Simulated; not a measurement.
Structure of liquid or glassy (it is in mid-quench) Si30N40 (periodic cell): The frame is taken from the quench, at a set temperature of 1485 K (mean kinetic temperature of the ramp that ends there 1410 K), run with the CHGNet potential and a short-range wall. N atoms were pushed apart under 1.9 Å during the dynamics, to hinder bonds among them. The volume is set by the preparation, not predicted. It is a model cell: composition and starting density were chosen by hand, and all elements were melted together. The stretch lasted under a few ps.

```yaml
crystal:
  lattice:
    - [9.26288, 0.00000, 0.00000]
    - [0.00000, 9.26288, 0.00000]
    - [0.00000, 0.00000, 9.26288]
  atoms:
    - { symbol: Si, position: [0.49042, 0.54916, 0.40440] }
    - { symbol: Si, position: [0.24433, 0.84174, 0.05140] }
    - { symbol: Si, position: [0.67987, 0.89317, 0.30361] }
    - { symbol: Si, position: [0.52961, 0.17213, 0.12803] }
    - { symbol: Si, position: [0.67960, 0.09492, 0.56906] }
    - { symbol: Si, position: [0.40913, 0.30448, 0.64878] }
    - { symbol: Si, position: [0.38285, 0.80587, 0.84181] }
    - { symbol: Si, position: [0.83785, 0.10260, 0.07782] }
    - { symbol: Si, position: [0.05642, 0.60022, 0.88803] }
    - { symbol: Si, position: [0.77667, 0.59281, 0.34867] }
    - { symbol: Si, position: [0.99298, 0.38145, 0.15815] }
    - { symbol: Si, position: [0.35341, 0.06287, 0.82094] }
    - { symbol: Si, position: [0.41111, 0.10154, 0.36246] }
    - { symbol: Si, position: [0.94443, 0.88772, 0.04168] }
    - { symbol: Si, position: [0.54391, 0.55159, 0.80800] }
    - { symbol: Si, position: [0.62562, 0.29432, 0.38658] }
    - { symbol: Si, position: [0.10673, 0.06091, 0.27496] }
    - { symbol: Si, position: [0.08906, 0.32599, 0.67732] }
    - { symbol: Si, position: [0.76068, 0.76319, 0.62419] }
    - { symbol: Si, position: [0.88769, 0.06063, 0.76786] }
    - { symbol: Si, position: [0.51952, 0.64064, 0.11984] }
    - { symbol: Si, position: [0.98512, 0.84094, 0.51860] }
    - { symbol: Si, position: [0.23847, 0.59590, 0.61963] }
    - { symbol: Si, position: [0.48139, 0.87211, 0.54151] }
    - { symbol: Si, position: [0.60723, 0.21037, 0.86760] }
    - { symbol: Si, position: [0.19708, 0.34506, 0.38999] }
    - { symbol: Si, position: [0.83696, 0.56334, 0.02751] }
    - { symbol: Si, position: [0.28097, 0.78535, 0.39804] }
    - { symbol: Si, position: [0.95693, 0.16826, 0.47829] }
    - { symbol: Si, position: [0.24724, 0.57032, 0.18038] }
    - { symbol: N, position: [0.11585, 0.93644, 0.12167] }
    - { symbol: N, position: [0.44354, 0.81167, 0.01761] }
    - { symbol: N, position: [0.91298, 0.71043, 0.95073] }
    - { symbol: N, position: [0.24047, 0.17794, 0.33328] }
    - { symbol: N, position: [0.19482, 0.75543, 0.24922] }
    - { symbol: N, position: [0.96972, 0.42569, 0.99263] }
    - { symbol: N, position: [0.45088, 0.14921, 0.95189] }
    - { symbol: N, position: [0.15052, 0.43217, 0.22854] }
    - { symbol: N, position: [0.40953, 0.56848, 0.22913] }
    - { symbol: N, position: [0.04953, 0.33891, 0.48503] }
    - { symbol: N, position: [0.80151, 0.92636, 0.16674] }
    - { symbol: N, position: [0.90748, 0.88323, 0.67235] }
    - { symbol: N, position: [0.94319, 0.04808, 0.92652] }
    - { symbol: N, position: [0.69253, 0.19397, 0.03697] }
    - { symbol: N, position: [0.53062, 0.36927, 0.78766] }
    - { symbol: N, position: [0.69132, 0.09634, 0.74230] }
    - { symbol: N, position: [0.44564, 0.71035, 0.46646] }
    - { symbol: N, position: [0.62702, 0.71041, 0.27419] }
    - { symbol: N, position: [0.96442, 0.18730, 0.67441] }
    - { symbol: N, position: [0.60420, 0.54256, 0.99506] }
    - { symbol: N, position: [0.65525, 0.65864, 0.70014] }
    - { symbol: N, position: [0.49563, 0.27866, 0.25798] }
    - { symbol: N, position: [0.85613, 0.52135, 0.20682] }
    - { symbol: N, position: [0.53105, 0.02033, 0.23763] }
    - { symbol: N, position: [0.38158, 0.64540, 0.75293] }
    - { symbol: N, position: [0.25927, 0.22177, 0.70366] }
    - { symbol: N, position: [0.65721, 0.92023, 0.49237] }
    - { symbol: N, position: [0.25152, 0.91485, 0.87031] }
    - { symbol: N, position: [0.09867, 0.51281, 0.71084] }
    - { symbol: N, position: [0.78199, 0.18522, 0.45021] }
    - { symbol: N, position: [0.65399, 0.46942, 0.42087] }
    - { symbol: N, position: [0.16993, 0.75718, 0.54145] }
    - { symbol: N, position: [0.21915, 0.62252, 0.00709] }
    - { symbol: N, position: [0.51224, 0.19797, 0.53418] }
    - { symbol: N, position: [0.85459, 0.70478, 0.46741] }
    - { symbol: N, position: [0.34209, 0.95441, 0.44030] }
    - { symbol: N, position: [0.34425, 0.44844, 0.50548] }
    - { symbol: N, position: [0.97631, 0.18692, 0.18798] }
    - { symbol: N, position: [0.46894, 0.92335, 0.71746] }
    - { symbol: N, position: [0.01047, 0.00953, 0.42951] }
```

The numbers are results of PBE, scalar-relativistic without spin-orbit coupling (plane waves to 420 eV, PAW), not measurements. Sampling: the zone centre alone; Fermi-Dirac width 0.1 eV; no spin polarisation.

Question: What static pressure (without the ions' kinetic part) does the frame have on this sampling and cutoff?

Answer: 5.32 GPa

Question: Which atoms bear the largest forces, and how large is the r.m.s. force component?

Answer: N36 (7.62 eV/Å along [-0.15, 0.46, -0.88]), Si21 (7.15 eV/Å along [0.41, 0.86, -0.30]), N43 (6.94 eV/Å along [-0.12, -0.32, 0.94]), Si30 (6.92 eV/Å along [-0.73, 0.65, -0.20]), N31 (6.36 eV/Å along [-0.68, 0.71, 0.17]), Si9 (6.03 eV/Å along [0.63, -0.61, 0.48]), Si2 (5.73 eV/Å along [0.63, -0.76, 0.13]), Si7 (5.72 eV/Å along [0.80, -0.46, -0.40]). The r.m.s. component is 2.17 eV/Å.
